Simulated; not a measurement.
Starting geometry of a relaxation of a model of amorphous Si$_{30}$N$_{45}$Nb$_{3}$, as a machine-learned potential (CHGNet) left it. It is a model cell: composition and starting density were chosen by hand, and all elements were melted together.

```
CELL_PARAMETERS angstrom
      9.61612     0.00000     0.00000
      0.00000     9.61612     0.00000
      0.00000     0.00000     9.61612
ATOMIC_POSITIONS crystal
  Si 0.14477 0.57967 0.90238
  Si 0.90576 0.66300 0.44238
  Si 0.22831 0.28758 0.82919
  Si 0.03003 0.03930 0.84103
  Si 0.76054 0.69398 0.15045
  Si 0.13446 0.51476 0.22633
  Si 0.28143 0.07232 0.04855
  Si 0.40844 0.55475 0.84902
  Si 0.69289 0.45710 0.97980
  Si 0.40175 0.03490 0.76045
  Si 0.93779 0.24711 0.29285
  Si 0.62955 0.13555 0.24041
  Si 0.74410 0.91275 0.99252
  Si 0.38241 0.45578 0.39075
  Si 0.21335 0.72430 0.39849
  Si 0.08048 0.30534 0.06340
  Si 0.40499 0.20983 0.58087
  Si 0.60485 0.62307 0.55960
  Si 0.89931 0.29777 0.77795
  Si 0.19228 0.19235 0.33748
  Si 0.69805 0.87338 0.40212
  Si 0.93746 0.07345 0.54977
  Si 0.45571 0.92004 0.45635
  Si 0.63829 0.71300 0.86036
  Si 0.81476 0.16287 0.01231
  Si 0.65589 0.40387 0.28563
  Si 0.28699 0.84909 0.89866
  Si 0.16939 0.87690 0.60432
  Si 0.41180 0.37167 0.10119
  Si 0.87967 0.58926 0.73978
  N  0.28009 0.25951 0.01145
  N  0.53271 0.28807 0.20499
  N  0.04915 0.99214 0.66781
  N  0.52567 0.62831 0.73424
  N  0.00595 0.52476 0.38328
  N  0.95518 0.43462 0.68987
  N  0.28874 0.57871 0.47946
  N  0.06571 0.75110 0.51089
  N  0.29771 0.67664 0.93886
  N  0.02957 0.14889 0.41687
  N  0.32821 0.27669 0.43469
  N  0.78308 0.31265 0.91974
  N  0.75940 0.25760 0.32344
  N  0.79925 0.97021 0.50824
  N  0.76424 0.58402 0.87416
  N  0.04148 0.66498 0.78320
  N  0.86350 0.03224 0.89888
  N  0.32547 0.47725 0.21939
  N  0.79932 0.74773 0.32148
  N  0.05730 0.23200 0.86643
  N  0.40192 0.98814 0.94421
  N  0.56303 0.48751 0.42531
  N  0.57089 0.98828 0.32651
  N  0.55309 0.17832 0.77628
  N  0.95151 0.19029 0.12028
  N  0.28080 0.88274 0.45025
  N  0.47940 0.04216 0.58559
  N  0.73122 0.51030 0.15442
  N  0.54091 0.27873 0.68735
  N  0.89200 0.81160 0.07756
  N  0.56662 0.78380 0.48944
  N  0.10490 0.32920 0.24945
  N  0.63252 0.76669 0.04173
  N  0.14342 0.95880 0.96117
  N  0.29007 0.17431 0.71454
  N  0.68063 0.87681 0.81168
  N  0.79006 0.63478 0.58509
  N  0.69011 0.06525 0.08808
  N  0.50531 0.45416 0.96724
  N  0.25431 0.46212 0.79595
  N  0.15508 0.70664 0.23030
  N  0.07797 0.48758 0.04430
  N  0.30078 0.87630 0.72536
  N  0.22594 0.06084 0.21447
  N  0.84728 0.18287 0.65666
  Nb 0.69318 0.03905 0.68726
  Nb 0.10846 0.54319 0.59213
  Nb 0.06828 0.87978 0.15712
```

These are PBE, scalar-relativistic without spin-orbit coupling (plane waves to 420 eV, PAW) values and carry that method's errors. Sampling: the zone centre alone; Fermi-Dirac width 0.02 eV; no spin polarisation. One k-point is coarse where levels lie close to the Fermi energy, as here: forces can move by some tenths of an eV/Å on a denser mesh. The cell may change its shape at fixed volume.

Neighbours within Si-Si 2.60 Å, Si-N 2.12 Å, Si-Nb 2.78 Å, N-N 1.70 Å, N-Nb 2.58 Å, Nb-Nb 3.12 Å count as bonded. Two cations that share two anions don't count as bonded, nor two that share one unless they lie closer than Si-Si 2.38 Å, Si-Nb 2.71 Å, Nb-Nb 3.04 Å.

**Question.** What does the relaxation do?

**Answer.** The energy falls by 22 meV/atom in 18 steps, and the largest force component goes from 2.22 to 0.012 eV/Å. The run converged. Stress components of up to 0.8 GPa stay. Mean coordination at one set of cut-offs (metal atoms count anions alone where O, N, F or Cl are present): Si 4.13 to 4.10, N 3.13 to 3.13, Nb 5.00 to 5.33. A later run seeded with moments kept them and lay lower, so this end isn't the lowest state found.

**Question.** Which 6 atoms move most, and how (Å, apart from the cell's own change and a common shift)?

**Answer.** 
```csv
atom,dx,dy,dz
N54,0.41,0.30,-0.30
N59,-0.02,0.31,-0.05
N66,-0.23,0.01,0.08
N65,0.18,-0.07,0.13
Si10,0.12,-0.11,0.07
N47,-0.08,0.00,-0.13
```
